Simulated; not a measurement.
Surface: Si(100) 2x1 dimer surface, one row of 4 dimers, 5 layers, bottom layer H-capped and fixed, every top atom capped by H; cell 7.7 x 15.3 Å; two neighbouring H replaced by OH; about 5 Å thick over the host's atoms, 24 atoms held; the lower dihydride is canted and the layers over it are shifted sideways by a few tenths of an Å, alike in all states. The numbers are results of PBE-D3(BJ) (plane waves to 420 eV, PAW), not measurements. k mesh 2 x 1 x 1. The slab states were run without spin polarisation. No spin-orbit coupling. Slab thickness, cell and mesh are as stated and are not converged limits. No zero-point or entropy terms are included. Each state was relaxed from one prepared geometry.

End state of this step: H2O attacks the fragment of SnMe4 (twice exchanged) and alkane forms. Atoms near the product:

```csv
atom,x (Å),y (Å),z (Å)
Si(1),9.343,4.490,7.589
H(28),4.616,0.628,9.009
H(30),8.817,4.474,8.996
H(31),4.602,4.476,8.994
Sn(a0),6.707,8.662,10.050
C(a5),6.713,10.689,10.708
H(a6),5.811,10.856,11.304
H(a7),7.614,10.848,11.309
H(a8),6.719,11.344,9.833
C(a9),6.451,3.959,11.196
H(a10),6.178,2.945,10.884
H(a11),5.537,4.508,11.451
H(a12),6.970,4.448,10.363
O(c0),6.708,7.416,11.572
H(c1),7.113,3.912,12.067
H(c2),6.628,6.488,11.294
```

Q: What energy does it take to move CH4 into the gas, one a cell, with the surface relaxed behind it, and what are its closest contacts before it leaves?

A: 0.14 eV. Its closest contacts to the rest of the cell: H(a11)...H(c2) 2.27 Å, H(a12)...H(c2) 2.27 Å, H(a12)...H(30) 2.30 Å.

Here SnMe4 is tetramethyltin.
